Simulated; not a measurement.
NaH (rock salt), cell Na32H32, at 300 K and a fixed volume of 14.53 Å³/atom (total pressure 0.5 GPa in the classical run, on this k-sampling). Method: PBE (plane waves, PAW). k-points: Γ only. The nuclei were sampled twice by Langevin dynamics: as classical particles (3.0 ps), and as quantum particles by path-integral MD with a ring of 6 beads (1.2 ps). The classical run's thermal shifts were scaled from its mean of 303 K to the target. k_BT = 25.9 meV.

Task: Are classical nuclei good enough here for the energy, the pressure and the atoms' spread?

Result: The quantum kinetic energy is 1.42 times 3k_BT/2; the total energy differs by +31 ± 1 meV/atom and the pressure by +0.34 ± 0.02 GPa. U_iso of H goes from 0.020 Å² to 0.030 Å²; U_iso of Na is 0.017 Å² and 0.016 Å², a difference that is sampling noise of these short runs and no quantum narrowing. Classical nuclei err noticeably.
